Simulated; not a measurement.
Base system: CuF$_{2}$ (rutile structure, space group P4_2/mnm, No. 136, reached by relaxing the monoclinic P2_1/c phase, which lost its Jahn–Teller distortion; ferromagnetic).

```xyz
6
Lattice="3.0942 0.0000 0.0000 0.0000 4.6587 0.0000 -3.0928 0.0000 4.6583" Properties=species:S:1:pos:R:3 pbc="T T T"
Cu     0.0007     2.3294     2.3292
Cu     1.5471     0.0000     0.0000
F      0.0012     0.9108     3.7475
F      0.0003     3.7480     0.9108
F     -1.5461     3.2401     3.2399
F      1.5475     1.4186     1.4184
```

Cartesian axes are those of the cell as printed.

Computed with PBEsol (PAW, no spin-orbit coupling).

Before the change:

| Quantity | Result |
|---|---|
| Magnetic state | ferromagnetic |
| Pressure | 0.0 GPa |
| Shortest interatomic distance | 200.6 pm |

It is then changed as follows: biaxial strain −1.18 %, plane normal [001], relaxed out of plane (Cartesian); in-plane vectors clamped, the third vector and the atoms free.

Predict the new magnetic state, pressure and shortest interatomic distance.

The magnetic state is still ferromagnetic; the pressure (mean of the normal stresses, compression positive) goes from zero to 0.8 GPa; the shortest interatomic distance shrinks by 0.5 pm (200.6 pm → 200.1 pm).

Stability against distortions was not tested. No Hubbard U is applied and both runs are ferromagnetic metals, whereas real CuF2 is a Jahn–Teller-distorted antiferromagnetic insulator. The results hold for this idealised rutile state, not for the real phase.
